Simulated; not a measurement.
The structure below was relaxed with PBE (plane waves to 420 eV, PAW, no spin-orbit coupling).

Space group Cmcm (No. 63); a = 3.451 Å, b = 15.549 Å, c = 3.366 Å, α = 90.00°, β = 90.00°, γ = 90.00°

| atom | site | symmetry | x | y | z |
|---|---|---|---|---|---|
| Si | 4c | m2m | 0.0000 | 0.0610 | 0.2500 |
| Si | 4c | m2m | 0.0000 | 0.2479 | 0.7500 |
| W | 4c | m2m | 0.0000 | 0.3713 | 0.2500 |

**Question.** Write out a cell with all atoms.

**Answer.** 
```
WSi2
1.0
    3.45092     0.00000     0.00000
    0.00000    15.54911     0.00000
    0.00000     0.00000     3.36596
Si W
8 4
Direct
  0.00000   0.06095   0.25000
  0.50000   0.43905   0.75000
  0.50000   0.25207   0.25000
  0.00000   0.24793   0.75000
  0.50000   0.56095   0.25000
  0.00000   0.93905   0.75000
  0.00000   0.75207   0.25000
  0.50000   0.74793   0.75000
  0.00000   0.37130   0.25000
  0.50000   0.12870   0.75000
  0.50000   0.87130   0.25000
  0.00000   0.62870   0.75000
```
This is the conventional cell.

Whether these cells are dynamically stable was not tested. All final runs are without spin polarisation. The cell was made from HfSi2 by this change: Hf → W; the result is a hypothetical phase, not in the database extracts checked.

The program is a first-principles code.
